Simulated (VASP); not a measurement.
# LaB6: energy against strain

LaB6 (cab6, Pm-3m, 10.250 Å³/atom and stress up to 0.18 GPa in the relaxed cell, cube axes along x, y and z) under an equal strain ε along x and y, with z held. PBE in VASP (plane waves, PAW), 600 eV, 12×12×12 Γ-centred mesh, Methfessel-Paxton smearing 0.10 eV; ions are relaxed within the symmetry of each strained cell; the unstrained cell keeps residual forces of 0.025 eV/Å.

Here s stands for strain and y for E less E0.

| strain (%) | E less E0 (meV/atom) |
|---|---|
| -1.50 | 7.26 |
| -1.00 | 3.15 |
| 0.00 | 0.00 |
| 0.50 | 0.83 |
| 1.50 | 7.03 |
| 3.00 | ? |

### Question
Fit y against s with a parabola, and predict the withheld value at s = 3.00.

### Answer
Least squares gives y = 0.008 - 0.0532·s + 3.1658·s². Residuals (row less fit): 0.049, -0.077, -0.008, 0.057, -0.021; standard error 0.078 (degrees of freedom: 2). Twice the quadratic coefficient over the volume, 2 × 3.1658 meV × 10⁴ × 0.1602 / 10.250 Å³, is the elastic constants 2(C11 + C12) = about 990 GPa. At the withheld row, y = 0.008 - 0.0532 × 3.0 + 3.1658 × 3.0² = 28.341 meV/atom. The calculation gives 26.84 meV/atom, 1.501 meV/atom below the prediction (5.6 % of the range of y in the table). The row lies outside the fitted rows, so this is an extrapolation. From the scatter of the fitted rows alone, a prediction at this place has a standard error of 0.321 meV/atom, so the miss is 4.7 times that.

A polynomial of degree 3 through the 10 other runs of the series gives 26.80 there, so most of the miss is curvature that the fit leaves out. In a metal these values are sensitive to mesh and smearing; energies are taken to zero smearing, stresses follow the free energy. For LaB6: the electron count is odd and the run is not spin-polarised, which forces a metal. Rows are the converged runs of the series near zero and its far end, less any strained ones whose ions stayed unrelaxed beside relaxed ones; series whose fitted rows scatter by over a few per cent of the range, as at a crossing or softening among them, aren't shown in this form. Most that stay on the fit to the last digits aren't either.
